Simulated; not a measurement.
**MoSe2, thickness series**

Consider MoSe₂ in the 2H-MoS2 type structure (space group P6_3/mmc, No. 194; a = 3.277 Å, c = 12.732 Å; layered, stacked along the Cartesian z axis).

Free-standing slabs (3 atom(s) a layer) normal to the stacking axis with 15 Å of vacuum; in-plane cell relaxed.

All numbers come from PBE-D3(BJ) (PAW, no spin-orbit coupling).

Candidates:
(a) 2 layers
(b) 4 layers
(c) 3 layers

Task: Order them by thickness between the outermost nuclei, lowest first.

Result: (a) 2 layers (9.73 Å), (c) 3 layers (16.10 Å), (b) 4 layers (22.46 Å)

Whether these cells are dynamically stable was not tested.
